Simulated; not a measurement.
A bare Be wire along [0001], 10 atoms a period, off equilibrium:

```
CELL_PARAMETERS angstrom
     16.00000     0.00000     0.00000
      0.00000    15.00000     0.00000
      0.00000     0.00000     3.57000
ATOMIC_POSITIONS crystal
  Be 0.35813 0.50000 0.00000
  Be 0.42906 0.36894 0.00000
  Be 0.42906 0.45631 0.50000
  Be 0.42906 0.63106 0.00000
  Be 0.50000 0.50000 0.00000
  Be 0.50000 0.58737 0.50000
  Be 0.57094 0.36894 0.00000
  Be 0.57094 0.45631 0.50000
  Be 0.57094 0.63106 0.00000
  Be 0.64187 0.50000 0.00000
```

Calculation: PBE (plane waves to 420 eV, PAW). Mesh 1×1×18. No spin polarisation. Isolated but for its images some 11 Å away. An idealised model, cut from the bulk lattice. Fermi–Dirac width 0.05 eV.

Question: What forces act on the atoms (eV/Å, in the order given)?

Answer: 
```tsv
atom	Fx	Fy	Fz
Be1	1.009	-0.081	0.000
Be2	0.434	0.914	0.000
Be3	0.008	0.005	0.000
Be4	0.574	-0.833	0.000
Be5	0.000	0.000	0.000
Be6	0.000	-0.009	0.000
Be7	-0.434	0.914	0.000
Be8	-0.008	0.005	0.000
Be9	-0.574	-0.833	0.000
Be10	-1.009	-0.081	0.000
```
